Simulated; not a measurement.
**Response to strain in InP**

Take InP in the zinc blende structure (space group F-43m, No. 216; a = 5.959 Å) as the base. Axes: x, y, z lie along the cube axes.

Strains are applied to the cell and any free atomic positions relax; under biaxial strain the out-of-plane vector relaxes too.

All numbers come from PBE, spin-orbit coupling left out.

Candidates:
(a) isotropic strain −2.14 %
(b) uniaxial strain ε_yy = +3.36 %
(c) uniaxial strain ε_yy = +1.74 %
(d) biaxial strain −4.66 %, plane normal [001], relaxed out of plane

Notes on the quantities. energy relative to the base: free energy F.

Q: Order them by energy relative to the base, highest first.

A: (d) biaxial strain −4.66 %, plane normal [001], relaxed out of plane (+33 meV/atom), (a) isotropic strain −2.14 % (+22 meV/atom), (b) uniaxial strain ε_yy = +3.36 % (+7.9 meV/atom), (c) uniaxial strain ε_yy = +1.74 % (+2.1 meV/atom)

Whether these cells are dynamically stable was not tested.
